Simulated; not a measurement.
rock salt SnTe, (110) cell, strained to PbTe (held in plane at the lattice of PbTe): strain +2.49 and +2.48 % in plane, -1.50 % along the normal after relaxing.

```xyz
4
Lattice="4.6453 0.0000 0.0000 0.0000 6.5687 0.0000 0.0000 0.0000 4.4647" Properties=species:S:1:pos:R:3 pbc="T T T"
Sn     0.0000     0.0000     0.0000
Te     0.0000     3.2843     0.0000
Sn     2.3226     3.2843     2.2324
Te     2.3226     0.0000     2.2324
```

Levels used, each named beside its values: PBE (plane waves to 420 eV, PAW); PBE with spin-orbit coupling (plane waves to 420 eV, PAW); HSE06 (plane waves to 420 eV, PAW); HSE06 with spin-orbit coupling (plane waves to 420 eV, PAW). Geometries and values that name no level are of the first. Values not marked SOC have no spin–orbit coupling. Its k-point mesh 7×5×7, Fermi–Dirac width 0.01 eV. HSE06 ran on meshes of its own (4×3×5, 4×3×4); its edges and gaps are taken over the mesh and over extra points off it, mostly where PBE has its edges.

All levels ran on one geometry.

| level | mesh | gap (eV) | valence edge over the mean potential (eV) | conduction edge (eV) |
|---|---|---|---|---|
| PBE | 7×5×7 | closed, bands overlapping by 0.1 | – | – |
| HSE06 | 4×3×5 | (withheld) | (withheld) | (withheld) |
| PBE+SOC | 7×5×7 | closed, bands overlapping by 0.1 | – | – |
| HSE06+SOC | 4×3×4 | (withheld) | – | – |

Some entries are withheld; supply them.


- HSE06, gap (eV): 0.17
- HSE06, valence edge over the mean potential (eV): 0.89
- HSE06, conduction edge (eV): 1.05
- HSE06+SOC, gap (eV): under 0.05
